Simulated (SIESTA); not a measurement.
**SIESTA on Zr8Co3Cu (C222, 12 atoms in the cell)**

No slip was planted in this input, yet its SCF did not converge at the first settings. Method: DFT without spin polarisation, LDA PW92, numerical atomic orbitals DZP, PseudoDojo LDA standard norm-conserving potentials (rewritten from UPF to PSML).

Input as run:

```
# files in the folder: Zr.psml Co.psml Cu.psml (PseudoDojo LDA standard)
SystemName  Zr8Co3Cu
SystemLabel Zr8Co3Cu

NumberOfAtoms                12
NumberOfSpecies              3
%block ChemicalSpeciesLabel
  1 40 Zr
  2 27 Co
  3 29 Cu
%endblock ChemicalSpeciesLabel
LatticeConstant              1.0 Ang
%block LatticeVectors
     2.718550000   -4.553820000    0.000000000
     2.718550000    4.553820000    0.000000000
     0.000000000    0.000000000    9.114020000
%endblock LatticeVectors
AtomicCoordinatesFormat      Ang
%block AtomicCoordinatesAndAtomicSpecies
     1.359275000    2.276910000    8.354548713  1
     1.359275000   -2.276910000    0.759471287  1
     1.359275000   -2.276910000    3.808748958  1
     1.359275000    2.276910000    5.305271042  1
     1.338179052   -0.757027037    6.762693980  1
     4.098920948    0.757027037    6.762693980  1
     1.338179052    0.757027037    2.351326020  1
     4.098920948   -0.757027037    2.351326020  1
     0.000000000    0.000000000    4.557010000  2
     0.000000000    0.000000000    0.000000000  2
     2.718550000    0.000000000    4.557010000  2
     2.718550000    0.000000000    0.000000000  3
%endblock AtomicCoordinatesAndAtomicSpecies

XC.functional                LDA
XC.authors                   PW92
PAO.BasisSize                DZP
PAO.EnergyShift              0.01 Ry
MeshCutoff                   350 Ry
%block kgrid.MonkhorstPack
    7   0   0  0.0
    0   7   0  0.0
    0   0   4  0.0
%endblock kgrid.MonkhorstPack
OccupationFunction           MP
OccupationMPOrder            0
ElectronicTemperature        0.136 eV

MaxSCFIterations             150
SCF.Mixer.Method             Broyden
SCF.Mixer.Weight             0.25
SCF.Mixer.History            8
SCF.DM.Tolerance             1.0E-05
Diag.ParallelOverK           true
WriteForces                  true
```

Output (repeated stretches shortened):

```
        iscf     Eharris(eV)        E_KS(eV)     FreeEng(eV)     dDmax    Ef(eV) dHmax(eV)
   scf:    1   -26019.988159   -27807.973086   -27808.117402  1.911640 -3.646565203.391616
   scf:    2   -25338.739077   -27856.800612   -27856.868797  5.572259 -4.881319143.520200
   scf:    3   -27783.233875   -28413.410802   -28413.556262  3.477633 -4.819934 58.745186
   scf:    4   -27676.528310   -28410.052555   -28410.209288  0.884366 -4.551262 75.615463
   scf:    5   -28611.775202   -28584.694888   -28584.848244  0.737762 -4.863792 57.184274
   [... 141 lines left out ...]
   scf:  147   -28657.180601   -28657.180605   -28657.324043  0.000112 -5.180297  0.005172
   scf:  148   -28657.180600   -28657.180605   -28657.324042  0.000149 -5.180282  0.007700
   scf:  149   -28657.180605   -28657.180606   -28657.324043  0.000114 -5.180288  0.002467
   scf:  150   -28657.180606   -28657.180608   -28657.324043  0.000059 -5.180309  0.003105
SCF_NOT_CONV: SCF did not converge in maximum number of steps (required).
SCF_NOT_CONV: SCF did not converge in maximum number of steps (required).
Geom step, scf iteration, dDmax, dHmax:    0   150      0.000059     0.000228
Geom step, scf iteration, dDmax, dHmax:    0   150      0.000059     0.000228

ABNORMAL_TERMINATION
ABNORMAL_TERMINATION
Stopping Program from Node:    0
Stopping Program from Node:    0
```

**Question.** Which changes of the SCF settings fix it?

**Answer.** Several could match. Three separate changes were each found to work: (1) SCF.Mixer.Method: Broyden → Pulay with SCF.Mixer.Weight: 0.25 → 0.1 and SCF.Mix: default → Hamiltonian (no real change, since SIESTA mixes the Hamiltonian by default); (2) SCF.Mixer.History: 8 → 15; (3) SCF.Mixer.Weight: 0.25 → 0.02. Each run also had MaxSCFIterations raised from 150 to 300, but converged well within 150 iterations, so the mixing made the difference. The runs marked "time limit" were stopped from outside, which leaves open whether they would have converged.

```
change                                                                                                                            ending  iterations  energy (eV/atom)  net moment (μB/atom)
----------------------------------------------------------------------------------------------------------------------------  ----------  ----------  ----------------  --------------------
MaxSCFIterations: 150 → 300; SCF.Mixer.Method: Broyden → Pulay; SCF.Mixer.Weight: 0.25 → 0.1; SCF.Mix: default → Hamiltonian   converged          26        -2388.1103                     –
MaxSCFIterations: 150 → 300; SCF.Mixer.History: 8 → 15                                                                         converged          26        -2388.1103                     –
MaxSCFIterations: 150 → 300; SCF.Mixer.Weight: 0.25 → 0.02                                                                     converged          37        -2388.1103                     –
MaxSCFIterations: 150 → 300; SCF.Mixer.History: 8 → 5                                                                         time limit         109                 –                     –
OccupationFunction: MP → FD; OccupationMPOrder: 0 → default; ElectronicTemperature: 0.136 eV → 0.2 eV                         time limit         110                 –                     –
```

The starting cell comes from a database of computed structures (which also holds hypothetical and non-ambient phases and stackings), without a prior relaxation at this level.
